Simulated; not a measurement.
**Band edges of zincblende SiC (F-43m) under uniaxial stress along [110]**

Cell and atoms are relaxed with PBEsol to each stress (compression positive); bands and masses by r2SCAN with spin-orbit coupling, rigid bands (plane waves, PAW). Strains are changes of length against the unloaded cell.

CSi is modelled in the cubic space group F-43m (No. 216), the zinc blende structure, Pearson symbol cF8. Cell: a = b = c = 4.357 Å, α = β = γ = 90.00°. Si on 4a has 4 C at 1.887 Å (tetrahedral). C on 4c is coordinated by 4 Si at 1.887 Å (tetrahedral). (Neighbours: up to the widest gap in distance over summed covalent radii, below 1.35, at either atom.)
(The calculation used a cell of 2 atoms; values per cell refer to that cell.)

```
stress (GPa)  strain [110] (%)  strain [1−10] (%)  strain [00−1] (%)  gap (eV)  mean mₑ*
------------  ----------------  -----------------  -----------------  --------  --------
-15.00                    3.62               0.22              -1.39     1.336      0.31
-5.00                     1.13               0.07              -0.43     1.603      0.30
0                            0                  0                  0     1.711      0.30
5.00                     -1.07              -0.07               0.39     1.602      0.30
15.00                    -3.03              -0.18               1.11     1.369      0.30
```

[110] is the direction of the load. Masses are conductivity masses at 300 K in electron masses, harmonic means over x, y and z.

Problem. From the two loads next to zero, find the Young modulus and the ratio of transverse to axial strain, taking [1−10].

Solution. Between -5.00 and 5.00 GPa the strain along [110] changes by -2.20 % and that along [1−10] by -0.14 %. The modulus is 10.00/0.0220 = 450 GPa and the ratio of the strains 0.06 (PBEsol, atoms relaxed). Both strains have the same sign, so the Poisson ratio for this pair of directions is negative, -0.06.

Problem. Is the response still linear at the largest tension?

Solution. The modulus predicts 3.30 % at -15.00 GPa; the table has 3.62 %, so the crystal is softer there.

Problem. How fast does the gap move on either side of zero load?

Solution. Under tension, (1.603 − 1.711) eV over -5.00 GPa = 22 meV/GPa, or about -9.6 eV per unit strain; under compression, (1.602 − 1.711) eV over 5.00 GPa = -22 meV/GPa, or about 10 eV per unit strain. The two slopes part by 44 meV/GPa; gaps are resolved to about 0.01 eV, which allows 4 meV/GPa, so they differ, even in sign: the gap has a turning point near zero load.

Masses are those of dilute carriers in rigid bands with one relaxation time, without polarons. Third decimals of gaps are kept for the arithmetic. Every relaxation keeps the zincblende phase (space group Imm2 under this load), so a transition, a distortion that breaks the symmetry or fracture can't show.
